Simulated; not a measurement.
Start of a relaxation of rutile TiO2 (1 0 0) on rutile SnO2 (1 0 1) (film strained to the substrate, started from cuts of the bulks and a machine-learned relaxation; slabs Sn10O20 and Ti12O20, which can lie off the formulas), prepared with a machine-learned potential:

```xyz
62
Lattice="5.8130 0.0000 0.0769 0.0000 4.8274 0.0497 -0.6055 -0.5036 29.5965" Properties=species:S:1:pos:R:3 pbc="T T T"
Sn     0.6173     0.3106     2.2304
Sn     3.5286     2.6623     2.2841
O      5.2588     3.5760     3.1730
O      5.1489     0.7995    -0.3326
O      2.3596     4.1838     3.1423
O      2.2272     0.7820    -0.3608
Sn     2.4438     0.2375     4.9702
Sn     5.3462     2.6497     5.0320
O      1.1926     3.5894     5.8202
O      0.8053     1.2117     4.1547
O      4.0994     4.1066     5.8652
O      3.7145     1.6876     4.1754
Sn     4.1923     0.2094     7.6846
Sn     1.2846     2.6226     7.6690
O      2.9401     3.5600     8.5209
O      2.5370     1.1632     6.8509
O      0.0365     4.0851     8.4878
O      5.4390     1.6891     6.8976
Sn     0.1261     0.1810    10.3225
Sn     3.0319     2.5977    10.3831
O      4.6658     3.5555    11.2246
O      4.2828     1.1389     9.5527
O      1.7585     4.0308    11.2057
O      1.3777     1.6536     9.5183
Sn     1.9379     0.1386    13.0640
Sn     4.8447     2.6100    13.1357
O      0.3876     2.8388    15.6987
O      0.2111     1.0725    12.1997
O      3.3139     2.8253    15.7273
O      3.1102     1.6757    12.2429
Ti     3.2261    -0.0749    19.0191
Ti     0.3257    -0.0748    18.9783
Ti     4.7396     2.3792    16.8608
Ti     1.8360     2.3964    16.7830
O      4.7180     3.6888    18.1292
O      1.8157     3.6893    18.0779
O      3.2700     1.1766    17.5997
O      0.3683     1.1751    17.5568
Ti     3.1719    -0.1160    23.5939
Ti     0.2639    -0.1153    23.5603
Ti     4.6614     2.3216    21.3998
Ti     1.7537     2.3208    21.3668
O      3.2205     3.1240    20.4164
O      0.3166     3.1237    20.3762
O      4.6843     0.7230    19.9772
O      1.7754     0.7209    19.9449
O      4.6384     3.6944    22.7485
O      1.7312     3.6944    22.7122
O      3.1951     1.2854    22.2781
O      0.2873     1.2858    22.2417
Ti     3.0958    -0.1399    28.1738
Ti     0.1938    -0.1521    28.1014
Ti     4.6016     2.2656    25.9834
Ti     1.7001     2.2637    25.9421
O      3.1511     3.0838    25.0365
O      0.2425     3.0845    25.0020
O      4.6093     0.6664    24.5998
O      1.7048     0.6669    24.5596
O      4.5637     3.4786    27.4370
O      1.6586     3.4795    27.3931
O      3.1126     1.1765    26.9035
O      0.2101     1.1768    26.8535
```

Computed with PBE (plane waves to 420 eV, PAW). Spin–orbit coupling is left out; the runs are not spin-polarised. Its k-point mesh 4×5×1, Fermi–Dirac width 0.05 eV.

Held fixed: cell quantities a, b, gamma; free forces relaxed under 0.04 eV/Å.

Question: What does it relax into, and how much energy is released?

Answer: The energy falls by 0.852 eV, and the end has space group P1.

```xyz
62
Lattice="5.8118 -0.0008 0.1404 -0.0004 4.8272 0.0698 -0.2928 -0.3888 30.4153" Properties=species:S:1:pos:R:3 pbc="T T T"
Sn     0.6844     1.3258     2.4895
Sn     3.5901     3.6892     2.6011
O      5.3472     4.5592     3.4357
O      5.0192     0.0396    -0.5056
O      2.4396     5.2566     3.3775
O      2.1014     0.0470    -0.5786
Sn     2.5148     1.2643     5.2433
Sn     5.4225     3.6679     5.3477
O      1.2722     4.5939     6.0747
O      0.8810     2.2297     4.3946
O      4.1784     5.1417     6.1508
O      3.7861     2.7280     4.4729
Sn     4.2635     1.2190     7.9694
Sn     1.3568     3.6336     7.9359
O      3.0148     4.5553     8.8076
O      2.6052     2.1654     7.1250
O      0.1084     5.1015     8.7466
O      5.5115     2.7108     7.2026
Sn     0.1979     1.1774    10.5579
Sn     3.1066     3.5988    10.6620
O      4.7399     4.5408    11.5375
O      4.3474     2.1250     9.8584
O      1.8352     5.0396    11.4736
O      1.4417     2.6743     9.7982
Sn     2.0357     1.1163    13.3012
Sn     4.9395     3.5828    13.4156
O      0.6806     2.2675    16.3465
O      0.2749     2.0095    12.4961
O      3.6002     2.2680    16.4168
O      3.1816     2.7104    12.5745
Ti     3.5138    -0.6675    19.6177
Ti     0.6087    -0.6675    19.5471
Ti     5.0219     1.8085    17.4938
Ti     2.1166     1.8117    17.4073
O      4.9888     3.1031    18.8066
O      2.0832     3.1011    18.7283
O      3.5445     0.5979    18.2497
O      0.6436     0.5979    18.1798
Ti     3.4035    -0.7428    24.2352
Ti     0.4981    -0.7419    24.1639
Ti     4.9095     1.7030    22.0742
Ti     2.0038     1.7032    22.0026
O      3.4806     2.4667    21.0870
O      0.5755     2.4669    21.0168
O      4.9439     0.0711    20.6138
O      2.0380     0.0691    20.5455
O      4.8796     3.0581    23.4230
O      1.9731     3.0585    23.3532
O      3.4368     0.6508    22.9251
O      0.5303     0.6512    22.8554
Ti     3.2931    -0.7679    28.8321
Ti     0.3877    -0.7691    28.7483
Ti     4.7976     1.6445    26.6910
Ti     1.8926     1.6450    26.6222
O      3.3702     2.4082    25.7153
O      0.4650     2.4099    25.6468
O      4.8338    -0.0084    25.2441
O      1.9284    -0.0081    25.1739
O      4.7645     2.8708    28.0931
O      1.8627     2.8705    28.0253
O      3.3268     0.5588    27.5498
O      0.4203     0.5622    27.4736
```
